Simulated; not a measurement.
Structures of equal composition on the (100) surface of rock-salt TaC: Mo on all Ta sites of the second plane; Mo on all Ta sites of the top plane. The slabs share one bottom face, and each structure is named by its start. These are constructed structures in small cells; real faces may alloy, dewet or reconstruct in larger ones, and not all known structures of the face are among them. Slabs of about 11 Å with all that they carry, Fermi-Dirac smearing of 0.1 eV. Bottom of the slabs: a bare face, its two planes held. Relaxed from the named starts with such symmetry as they have, on meshes of like density; energies extrapolated to zero smearing; no spin-orbit coupling, no U. Spin-polarised runs, if any, are marked in brackets, and their order is one that fits the cell; the others ran without spin.

Host crystal: rock-salt TaC, a metal or without a clear band gap (PBE).

Level of theory: r2SCAN, at the PBE geometry (plane waves to 500 eV, PAW).

### Question
Rank these by energy per 1x1 cell (lowest first), as r2SCAN, at the PBE geometry gives it.

### Answer
Mo on all Ta sites of the second plane (0.000 eV), Mo on all Ta sites of the top plane (0.143 eV)
